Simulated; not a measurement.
## Effect of tensor shear ε_xy = +0.57 % on Ta

Base system: Ta in the bcc (W type) structure (space group Im-3m, No. 229; a = 3.3205 Å; relaxed with 0.1 eV smearing). Axes: x, y, z lie along the cube axes.

Now apply this change: a pure shear with ε_xy = ε_yx = 0.0057, atoms relaxed at fixed cell.

Level of theory: PBE, without spin-orbit coupling. k-mesh 28×28×28 (Γ-centred); smearing 0.1 eV (Fermi–Dirac).

The space group becomes Fmmm (No. 69) (base: Im-3m (No. 229)) and the energy increases by 0.5 meV/atom. The band gap is still zero and the stress (xx, yy, zz, yz, xz, xy; compression positive) is (0.0, 0.0, 0.0, 0.0, 0.0, -0.8) GPa.

Final structure:

```xyz
1
Lattice="-1.6508 1.6508 1.6602 1.6508 -1.6508 1.6602 1.6697 1.6697 -1.6602" Properties=species:S:1:pos:R:3 pbc="T T T"
Ta     0.0000     0.0000     0.0000
```

Cost of the whole job for the changed cell (relaxation, final SCF and bands): about 60 core-seconds (a rough figure).

The cells carry an imposed strain or load. Stability against distortions was not tested. All final runs are without spin polarisation.
